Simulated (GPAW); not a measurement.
Band structure of Ru (P1, 4 atoms in the cell).

```xyz
4
Lattice="2.6861 0.0000 0.0000 -1.3430 2.3262 0.0000 0.0000 0.0000 8.6425" Properties=species:S:1:pos:R:3 pbc="T T T"
Ru    -0.0192    -0.0474     0.0281
Ru    -0.0402     0.0200     4.2584
Ru     0.0358     1.6295     2.1496
Ru     1.3666     0.7241     6.5276
```

Method: PBE, GPAW PAW datasets PBE (gpaw-data 1.0.1) (plane waves; GPAW).

Settings: mode = pw; ecut = 600 eV; xc = PBE; kpts = 7 7 2; mesh shift (steps) = 0 0 0; occupations.name = fermi-dirac; occupations.width = 0.05 eV; nbands = -12; convergence.density = 1e-05 e/electron; convergence.energy = 1e-05 eV/electron; symmetry.symmorphic = false; symmetry.tolerance = 0.0005; maxiter = 120; bandpath_npoints = 40.

The starting cell was generated: these elements placed on a structure prototype, without a prior relaxation; it need not be a known phase or ordering of this composition. Its atoms were displaced at random from the sites of space group no. 194. Spin polarisation is off.

Levels in eV from the Fermi level, bands 29 to 36:
```json
[
 {"point": "Γ", "29": "-2.10", "30": "-1.96", "31": "-1.89", "32": "-0.91", "33": "-0.54", "34": "0.03", "35": "0.09", "36": "0.64"},
 {"point": "M", "29": "-0.61", "30": "1.62", "31": "1.65", "32": "1.74", "33": "1.86", "34": "1.93", "35": "2.11", "36": "2.16"},
 {"point": "K", "29": "-1.09", "30": "-0.96", "31": "0.10", "32": "0.34", "33": "1.04", "34": "1.17", "35": "1.38", "36": "1.44"},
 {"point": "A", "29": "-2.21", "30": "-2.13", "31": "-0.63", "32": "-0.60", "33": "-0.37", "34": "-0.28", "35": "-0.13", "36": "-0.08"},
 {"point": "L", "29": "-0.28", "30": "-0.05", "31": "0.86", "32": "1.06", "33": "1.63", "34": "1.82", "35": "2.06", "36": "2.10"},
 {"point": "H", "29": "-1.07", "30": "-0.98", "31": "-0.19", "32": "-0.11", "33": "1.21", "34": "1.33", "35": "1.60", "36": "1.64"}
]
```

Bands cross the Fermi level along this path, so the cell is metallic at this level.
